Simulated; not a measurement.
**Response to strain in InAs**

Base system: InAs in the zinc blende structure (space group F-43m, No. 216).

```xyz
2
Lattice="0.0000 3.0436 3.0436 3.0436 0.0000 3.0436 3.0436 3.0436 0.0000" Properties=species:S:1:pos:R:3 pbc="T T T"
In     0.0000     0.0000     0.0000
As     1.5218     1.5218     1.5218
```

Cartesian axes are those of the cell as printed.

Strains are applied to the cell and any free atomic positions relax; under biaxial strain the out-of-plane vector relaxes too.

Computed with PBEsol (PAW, no SOC).

Candidates:
(a) biaxial strain −2.08 %, plane normal [111], relaxed out of plane
(b) biaxial strain +0.83 %, plane normal [111], relaxed out of plane
(c) biaxial strain −1.67 %, plane normal [111], relaxed out of plane
(d) biaxial strain +1.25 %, plane normal [111], relaxed out of plane

Notes on the quantities. energy relative to the base: free energy F.

Task: Order them by energy relative to the base, lowest first.

Result: (b) biaxial strain +0.83 %, plane normal [111], relaxed out of plane (+1.4 meV/atom), (d) biaxial strain +1.25 %, plane normal [111], relaxed out of plane (+3.1 meV/atom), (c) biaxial strain −1.67 %, plane normal [111], relaxed out of plane (+5.8 meV/atom), (a) biaxial strain −2.08 %, plane normal [111], relaxed out of plane (+9.1 meV/atom)

The mesh was chosen for an insulator and is coarse for the gapless case. Stability against distortions was not tested. The final runs are not spin-polarised.
